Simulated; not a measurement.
Cost and result by functional for the adsorption energy of F on monolayer 1H WS2, one in a 3x3 cell, started at the site 'bridge S-S (span 3.2 Å)', in the program (plane waves, PAW). Single points on the PBE structure, on one kind of machine; costs are rough ratios of the slab run's core time (references not counted) to the cheapest single point. r2SCAN's cost holds its higher cutoff (500 against 420 eV). Differences are taken against r2SCAN for comparison alone: no measured value is at hand, so the table doesn't rank accuracy. The points keep PBE's geometry, so the relaxation of a polaron and the settling of charge on one site are left out.

Model: 28-atom slab, 2x2x1 mesh, Fermi-Dirac 0.01 eV, dipole correction, 1 atoms held, the rest relaxed; no symmetry held; spin-polarised, ending with about 1.0 μB a cell; orders that need a larger cell were not tried, no spin-orbit, no U, no dispersion correction. At the end it is bonded to S. In PBE it is, or lies within 0.03 eV of, the lowest of the starts that converged. These notes are the PBE run's. r2SCAN: The program's check for a lower electronic state was not made. Adsorption energies are against ½ F2(g). A negative adsorption energy means that the adsorbate is more stable on the surface than in its reference.

```
functional                     relative cost  adsorption energy (eV)  less r2SCAN (eV)
-----------------------------  -------------  ----------------------  ----------------
RPBE                                       1                   -0.28              0.10
r2SCAN                                     2                   -0.38              0.00
PBE (the relaxed run's value)              –                   -0.40             -0.02
```

The values span 0.12 eV, while the single points' costs differ by a factor of roughly 2. Differences are of unrounded values.

The program is a code for electronic structure.
